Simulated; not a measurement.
## corundum: the defect In on the Al site (In_Al)

These are PBE, PAW (plane waves to 420 eV) values and carry that method's errors. Cell: 120 sites, 2×2×1; final energies on a 2×2×2 Γ-centred mesh. Site at the start: the Al site. Energies of charged states are corrected for periodic images (point charge plus alignment at distant sites). Dielectric constants: PBE linear response of the host. Host gap at this level: 5.85 eV. A cell of this size leaves errors of a few tenths of an eV. Levels are measured in PBE's own, too narrow, gap. Spin–orbit coupling is left out. Each state is the lowest found from its start.

Formation energies E_f are given with the Fermi level at the valence-band maximum. Chemical conditions: O-rich (Δμ(Al) = -7.45 eV, Δμ(In) = -3.89 eV, bounded by bixbyite In2O3; only phases computed here count, gases as isolated molecules at 0 K). Reference phases: Al: fcc Al, In: tetragonal indium.

```json
[
 {"charge": "+1*", "moment (μB)": "quenched", "point group": "–", "largest move off a lattice site (Å)": "0.22", "image correction with alignment (eV)": "–", "E_f, O-rich (eV)": "–"},
 {"charge": "0", "moment (μB)": "not spin-polarised", "point group": "C3", "largest move off a lattice site (Å)": "0.22", "image correction with alignment (eV)": "0.00", "E_f, O-rich (eV)": "1.41"},
 {"charge": "−1†", "moment (μB)": "fractional", "point group": "–", "largest move off a lattice site (Å)": "0.35", "image correction with alignment (eV)": "0.01", "E_f, O-rich (eV)": "–"}
]
```

* At this level the carrier isn't localised at the defect: at charge +1 holes occupy the valence band. Such a state is shallow or no state of the defect, and this cell gives it no level.

† Not settled in this cell, so no level is given: charge −1: fractional moment, level within 0.1 eV of a band edge or past it.

Point groups are those of the whole cell at tolerances of 0.03 and 0.1 Å ("near" where only the looser one holds); none is given for unsettled states.

Starting moments that weren't kept: charge +1 began with 1 μB and ended with 0.0.

Flagged in the runs: a host whose relaxation on this sampling wasn't shown to rest, a strain field that reaches the edge of the cell.

All states together cost roughly 70 core-minutes.
